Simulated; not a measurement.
**KNbO3: pressure −1 GPa**

Start from KNbO$_{3}$ in the cubic perovskite structure (space group Pm-3m, No. 221; a = 3.996 Å).

Perturbation: hydrostatic tension (pressure −1 GPa).

The values are results of r2SCAN (PAW; 500 eV plane waves; without spin-orbit coupling), not measurements. k-mesh 8×8×8 (Γ-centred); smearing 0.05 eV (Fermi–Dirac).

| quantity | base | changed | shift |
|---|---|---|---|
| volume per atom | 12.76 Å³ | 12.83 Å³ | +0.07 Å³ |
| density | 4.68 g/cm³ | 4.66 g/cm³ | -0.02 g/cm³ |
| lattice parameter a | 3.996 Å | 4.003 Å | +0.007 Å |
| shortest interatomic distance | 1.998 Å | 2.002 Å | +0.0035 Å |
| enthalpy H = E + PV relative to the base's energy | – | -0.08 eV/atom | – |
| band gap | 1.95 eV | 1.94 eV | -0.01 eV |
| gap character | indirect, R → Γ | indirect, R → Γ | – |
| width of the top valence band | 1.10 eV | 1.10 eV | -0.006 eV |

Final structure:

```xyz
5
Lattice="4.0032 0.0000 0.0000 0.0000 4.0032 0.0000 0.0000 0.0000 4.0032" Properties=species:S:1:pos:R:3 pbc="T T T"
K      0.0000     0.0000     0.0000
Nb     2.0016     2.0016     2.0016
O      0.0000     2.0016     2.0016
O      2.0016     2.0016     0.0000
O      2.0016     0.0000     2.0016
```

Load acts through the strain it causes; cell and atoms are relaxed under it. Stability against distortions was not tested. Many cubic perovskites are stable only at high temperature; tilts and polar distortions were not tested. This is not the structure that KNbO3 has at room temperature and ambient pressure.
